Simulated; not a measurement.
A self-consistent single point of ZrO2 (I4mm, 3 atoms in the cell) with the unnamed code.

Computed with PBE, harder PAW files (source: dft) (plane waves; the unnamed code).

```
CELL_PARAMETERS angstrom
      0.00000     2.55773     2.55773
      2.55773     0.00000     2.55773
      2.55773     2.55773     0.00000
ATOMIC_POSITIONS crystal
  Zr 0.00977 0.00977 0.99023
  O  0.25000 0.25000 0.25000
  O  0.75000 0.75000 0.75000
```

Reference input (self-consistent single point, DFT, PBE, plane waves, default PAW files): basis.ecutwfc = 420 eV; kpoints.mp_grid.grid = 8 8 8; hamiltonian.xc = pbe; hamiltonian.pseudopotentials = {kind: paw} (the program's default PAW files); scf.occupations.method = fermi_dirac; scf.occupations.width = 0.01 eV. This run's input differs from it in these lines:

Unnamed-code input:
```diff
@@ -11,3 +11,3 @@
 basis:
-  ecutwfc: 420.0
+  ecutwfc: 1115.0
 kpoints:
@@ -16,3 +16,3 @@
   xc: pbe
-  pseudopotentials: { kind: paw }
+  pseudopotentials: { kind: paw, source: dft }
 scf:
```

Output (repeated stretches shortened):

```
SCF iter   1: F=—  HF=-5324.634058 eV  |F-HF|=—  |Δ(HF+E_count)|=         —  Δρ=5.92e-2  dr2=1.17e0  ethr=3.10e-3  ⟨swp⟩=6.0  Hψ=4373  notcnv=0
all-band conjugate gradients solve this SCF's bands
preconditioner: auto → none
SCF iter   2: F=—  HF=-5324.510198 eV  |F-HF|=—  |Δ(HF+E_count)|=   1.24e-1  Δρ=4.66e-2  dr2=4.06e-1  ethr=3.10e-3  ⟨swp⟩=2.0  Hψ=2081  notcnv=0
   [... lines left out ...]
SCF iter   5: F=—  HF=-5324.463153 eV  |F-HF|=—  |Δ(HF+E_count)|=   8.29e-4  Δρ=1.83e-3  dr2=1.15e-3  ethr=8.60e-5  ⟨swp⟩=2.6  Hψ=1582  notcnv=0
SCF iter   6: F=—  HF=-5324.463272 eV  |F-HF|=—  |Δ(HF+E_count)|=   1.19e-4  Δρ=1.66e-4  dr2=9.12e-6  ethr=4.79e-6  ⟨swp⟩=2.0  Hψ=1541  notcnv=0
SCF iter   7: F=—  HF=-5324.463346 eV  |F-HF|=—  |Δ(HF+E_count)|=   7.42e-5  Δρ=1.63e-5  dr2=7.25e-8  ethr=4.17e-10  ⟨swp⟩=4.9  Hψ=5358  notcnv=0
SCF iter   8: F=-5324.463346 eV  HF=-5324.463346 eV  |F-HF|=1.92e-9  |Δ(HF+E_count)|=   3.42e-8  Δρ=3.95e-6  dr2=2.78e-9  ethr=3.02e-10  ⟨swp⟩=2.8  Hψ=3543  notcnv=0
SCF 1 converged in 8 iterations: F = -5324.463346 eV  dr2 = 2.78e-9
Free energy (F): -5324.463346 eV
Internal energy: -5324.463346 eV  (E = F + TS)
E sigma→0 (E₀):  -5324.463346 eV
Fermi energy:    13.484490 eV
--- Forces (eV/Å), atoms counted from 1 ---
  atom   1  Zr    -0.00000000     0.00000000    -0.21372757
  atom   2  O      0.00000000    -0.00000000     0.10687171
  atom   3  O      0.00000000     0.00000000     0.10687171
--- Stress (GPa, compression-positive) ---
        0.308364       0.000000       0.000000
        0.000000       0.308364       0.000000
        0.000000       0.000000       0.301061
  P = ⅓ Tr σ = 0.3059 GPa (3.059 kbar)
  The stress holds the Pulay correction. Without it, at fixed plane waves, as pw.x and ABINIT print it: P = 0.2954 GPa
```

The run converged in 8 iterations. Against the reference run the pressure stays at 0.31 GPa, the largest force hardly changes (0.216 to 0.214 eV/Å) and the gap on the mesh hardly changes (3.310 to 3.309 eV).

The starting cell has typed, rounded lattice constants, without a prior relaxation at this level. Its lattice was rescaled by up to half a per cent. One atom was moved a little off its site on purpose. The unnamed code's pressure includes its estimate of the finite-basis (Pulay) stress.
